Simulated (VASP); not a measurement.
Li2S: energy against volume

Li2S (antifluorite, Fm-3m, 15.511 Å³/atom and stress up to 0.21 GPa in the relaxed cell, cube axes along x, y and z) under an equal strain ε along all three axes. PBE in VASP (plane waves, PAW), 600 eV, 10×10×10 Γ-centred mesh, Gaussian smearing 0.05 eV; ions are relaxed, or left where forces stay under 0.02 eV/Å, within the symmetry of each cell.

Here V stands for volume and E for E less E0.

| volume (Å³/atom) | E less E0 (meV/atom) | pressure (GPa) |
|---|---|---|
| 14.5993 | 7.09 | 2.54 |
| 14.8239 | 3.84 | 1.78 |
| 15.0507 | 1.62 | 1.08 |
| 15.2799 | 0.35 | 0.42 |
| 15.5115 | 0.00 | -0.21 |
| 15.7453 | 0.54 | -0.79 |
| 15.9815 | 1.93 | -1.34 |
| 16.2200 | 4.12 | -1.85 |
| 16.4609 | 7.08 | -2.33 |
| 16.9498 | ? | ? |

Question: Fit E against V with the third-order Birch-Murnaghan form, a cubic in V^(-2/3), and predict the withheld value at V = 16.9498.

Answer: With u = V^(-2/3) - 0.161, the rows have u = 0.006409, 0.004714, 0.003045, 0.001400, -0.000220, -0.001816, -0.003388, -0.004937, -0.006464. Least squares gives E = -0.002 + 10.0·u + 171072·u² - 2281·u³. Residuals (row less fit): 0.002, -0.006, 0.005, 0.003, -0.004, -0.004, 0.002, 0.001, -0.002; standard error 0.005 (degrees of freedom: 5). Its minimum lies at u = -0.000029, so V0 = (0.160971)^(-3/2) = 15.48. There d²E/du² = 342100 and d³E/du³ = -13690, so B0 = (4/9) × 15.48^(-7/3) × 342100 × 0.160218 = 40.8 GPa (the last factor turns the table's units into GPa), and B0' = 4 + (2/3) × 0.160971 × (-13690)/342100 = 4.0. B0' rests on the cubic coefficient alone and has a standard error of 0.1 from these residuals. At the withheld row, u = -0.009450, so E = -0.002 + 10.0 × (-0.009450) + 171072 × (-0.009450)² - 2281 × (-0.009450)³ = 15.183 meV/atom. The calculation gives 15.20 meV/atom, 0.017 meV/atom above the prediction (0.1 % of the range of E in the table). The row lies outside the fitted rows, so this is an extrapolation. The scatter of the fitted rows lies at the last printed digit.

Other structures, which can take over under pressure, weren't tried. The same form fitted to the pressure column gives B0' = 3.9; series where the two differ by over 0.4 aren't shown. Rows are the converged runs of the series near zero and its far end, less any whose ions stayed unrelaxed beside relaxed ones; series whose fitted rows scatter by over a few per cent of the range, as at a crossing or softening among them, aren't shown in this form.
